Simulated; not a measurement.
Structures of equal composition on the (111) surface of fcc Pd: a pseudomorphic layer of Ir in the host's stacking; a pseudomorphic layer of Ir in the other hollow. The slabs share one bottom face, and each structure is named by its start. These are constructed structures in small cells; real faces may alloy, dewet or reconstruct in larger ones, and not all known structures of the face are among them. Slabs of six Pd planes (about 11 Å) plus the Ir layer, Fermi-Dirac smearing of 0.1 eV. Bottom of the slabs: a bare face, its two planes held. Relaxed from the named starts with such symmetry as they have, on meshes of like density; energies extrapolated to zero smearing; no spin-orbit coupling, no U. Spin-polarised runs, if any, are marked in brackets, and their order is one that fits the cell; the others ran without spin.

Method: PBE (plane waves to 420 eV, PAW).

### Question
Rank these by energy per 1x1 cell (lowest first), as PBE gives it.

### Answer
a pseudomorphic layer of Ir in the host's stacking (0.000 eV), a pseudomorphic layer of Ir in the other hollow (0.057 eV)
